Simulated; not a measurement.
Consider LiCl in the rock salt structure (space group Fm-3m, No. 225; a = 5.150 Å). Axes: x, y, z lie along the cube axes.

(Cell as relaxed with PBE.)

Levels (PAW): PBE (420 eV, no SOC); r2SCAN (500 eV, without spin-orbit coupling).

Each level relaxes its own structure.

```tsv
base	PBE	r2SCAN
volume per atom	17.08 Å³	16.70 Å³
lattice parameter a	5.150 Å	5.112 Å
band gap	6.26 eV	7.29 eV
```

Modification: a free-standing slab of 7 layers (14 atoms, 2 a layer) is cut normal to the z axis, with 15 Å of vacuum and the in-plane cell held at bulk.

```tsv
quantity	PBE	r2SCAN
band gap	5.89 eV	6.75 eV
shift of the gap caused by the change	-0.36 eV	-0.54 eV
excess energy per area of both faces (slab less bulk energy over the cell's area: twice a surface energy)	0.25 J/m²	0.39 J/m²
```

For the slab, PBE's band gap lies 0.86 eV below r2SCAN's; PBE's shift of the gap caused by the change lies 0.173 eV above r2SCAN's; PBE's excess energy per area of both faces lies 0.14 J/m² below r2SCAN's. Neither level is exact; r2SCAN is the comparison here, not a measurement.

The excess energy carries the mismatch between the slab's and the bulk's meshes. Gaps are read on the SCF mesh and a high-symmetry path. No phonon test of stability was made.
